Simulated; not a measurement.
For L1₀ (CuAu-type) FePt, PBE (PAW) gives:

| Property | Result |
|---|---|
| equilibrium lattice constant a | 2.729 Å |
| c axis length | 3.765 Å |
| enthalpy of formation | -0.229 eV/atom |
| magnetic moment on the Fe site | 2.98 μB |

Q: What does PBE0 (PAW) give for the same quantities?

A: 
- lattice constant a: 2.753 Å (grows by 0.9 %)
- lattice parameter c: 3.736 Å (falls by 0.8 %)
- formation enthalpy: -0.549 eV/atom (moves by -0.320 eV/atom)
- magnetic moment on the Fe site: 3.52 μB (grows by 0.54 μB)

For comparison: lattice constant a 2.727 Å (measured, room temperature, no zero-point or thermal correction, P4/mmm two-atom cell, a_fct/√2; as tabulated in Sawada et al. (2023), arXiv:2212.12065); lattice parameter c 3.726 Å (measured, room temperature, not corrected to a static lattice, 0.1 GPa; as tabulated in Sawada et al. (2023), arXiv:2212.12065); formation enthalpy -0.238 ± 0.02 eV/atom (measured, 298 K, copied from a table, unchecked, no zero-point or thermal correction; as tabulated in Wang et al. (2021), doi:10.1038/s41598-021-94550-5).

Changes are worked out from the printed values.

Unless a cell is named, each level is at its own relaxed cell (PBE 14.02, PBE0 14.16 Å³/atom).

Levels without +SOC leave out spin–orbit coupling, which shifts energies and cells of such heavy elements.

Spin-polarised runs: PBE (parallel moments), PBE0 (parallel moments).

The program's density-functional and Hartree–Fock values are scalar-relativistic unless marked +SOC, with PAW data made under PBE.
